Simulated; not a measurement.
# A computed series for ZrB2: response to strain

Consider ZrB2 (space group P6/mmm, No. 191; relaxed with 0.1 eV smearing).

```
CELL_PARAMETERS angstrom
      3.15522     0.00000     0.00000
     -1.57761     2.73250     0.00000
      0.00000     0.00000     3.50621
ATOMIC_POSITIONS crystal
  Zr 0.00000 0.00000 0.00000
  B  0.66667 0.33333 0.50000
  B  0.33333 0.66667 0.50000
```

Strains are applied to the cell and any free atomic positions relax.

Computed with PBEsol, no spin-orbit coupling.

Candidates:
(a) isotropic strain −1.50 %
(b) isotropic strain −2.00 %
(c) isotropic strain −3.00 %
(d) isotropic strain −2.50 %

Notes on the quantities. energy relative to the base: free energy F.

**Question.** Order them by energy relative to the base, highest first.

**Answer.** (c) isotropic strain −3.00 % (+70 meV/atom), (d) isotropic strain −2.50 % (+48 meV/atom), (b) isotropic strain −2.00 % (+30 meV/atom), (a) isotropic strain −1.50 % (+17 meV/atom)

Stability against distortions was not tested. All final runs are without spin polarisation.
